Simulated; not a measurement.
Report: zincblende SiC (F-43m), uniaxial stress along [001]

Cell and atoms are relaxed with PBEsol to each stress (compression positive); bands and masses by PBEsol with spin-orbit coupling, rigid bands (plane waves, PAW). Strains are changes of length against the unloaded cell.

```
CELL_PARAMETERS angstrom
      0.00000     2.17840     2.17840
      2.17840     0.00000     2.17840
      2.17840     2.17840     0.00000
ATOMIC_POSITIONS crystal
  Si 0.25000 0.25000 0.25000
  C  0.00000 0.00000 0.00000
```

```json
[
 {"stress (GPa)": "-2.00", "strain [001] (%)": "0.62", "strain [100] (%)": "-0.16", "gap (eV)": "1.202", "mₑ* [001]": "0.24", "mₑ* [100]": "0.34", "mₕ* [001]": "0.74", "mₕ* [100]": "0.66"},
 {"stress (GPa)": "-1.00", "strain [001] (%)": "0.31", "strain [100] (%)": "-0.08", "gap (eV)": "1.220", "mₑ* [001]": "0.25", "mₑ* [100]": "0.33", "mₕ* [001]": "0.72", "mₕ* [100]": "0.68"},
 {"stress (GPa)": "0", "strain [001] (%)": "0", "strain [100] (%)": "0", "gap (eV)": "1.239", "mₑ* [001]": "0.30", "mₑ* [100]": "0.30", "mₕ* [001]": "0.70", "mₕ* [100]": "0.70"},
 {"stress (GPa)": "1.00", "strain [001] (%)": "-0.32", "strain [100] (%)": "0.08", "gap (eV)": "1.198", "mₑ* [001]": "0.41", "mₑ* [100]": "0.26", "mₕ* [001]": "0.68", "mₕ* [100]": "0.71"},
 {"stress (GPa)": "2.00", "strain [001] (%)": "-0.64", "strain [100] (%)": "0.17", "gap (eV)": "1.156", "mₑ* [001]": "0.55", "mₑ* [100]": "0.24", "mₕ* [001]": "0.69", "mₕ* [100]": "0.72"}
]
```

[001] is the direction of the load; [010] strains as [100]. Masses are conductivity masses at 300 K in electron masses.

**Question.** From the two loads next to zero, find the Young modulus and the ratio of transverse to axial strain.

**Answer.** Between -1.00 and 1.00 GPa the strain along [001] changes by -0.63 % and that along [100] by 0.16 %. The modulus is 2.00/0.0063 = 320 GPa and the ratio of the strains 0.25 (PBEsol, atoms relaxed). Along [001] C₁₁ = E(1 − ν)/((1 + ν)(1 − 2ν)) and C₁₂ = C₁₁ν/(1 − ν), which gives C₁₁ ≈ 380 GPa and C₁₂ ≈ 131 GPa.

**Question.** How fast does the gap move on either side of zero load?

**Answer.** Under tension, (1.202 − 1.239) eV over -2.00 GPa = 19 meV/GPa, or about -6.0 eV per unit strain; under compression, (1.198 − 1.239) eV over 1.00 GPa = -41 meV/GPa, or about 13 eV per unit strain. The two slopes part by 60 meV/GPa; gaps are resolved to about 0.01 eV, which allows 15 meV/GPa, so they differ, even in sign: the gap has a turning point near zero load.

**Question.** Take the carrier density and the relaxation time as fixed, so that ρ ∝ m*. What gauge factor (Δρ/ρ)/ε follows for current along [001] at the loads next to zero?

**Answer.** electrons at -1.00 GPa: (0.25/0.30 − 1)/0.0031 ≈ -54; electrons at 1.00 GPa: (0.41/0.30 − 1)/-0.0032 ≈ -110. These are means over a finite load; the small-strain gauge factor differs, most where the load has already emptied the upper valleys or bands. Carriers and loads whose mass moves by under 12 % aren't resolved and aren't listed. The change of shape, which adds a term of order 1 to 2, and that of the scattering between valleys or bands are left out.

Masses are those of dilute carriers in rigid bands with one relaxation time, without polarons. Third decimals of gaps are kept for the arithmetic. Every relaxation keeps the zincblende phase (space group I-4m2 under this load), so a transition, a distortion that breaks the symmetry or fracture can't show.
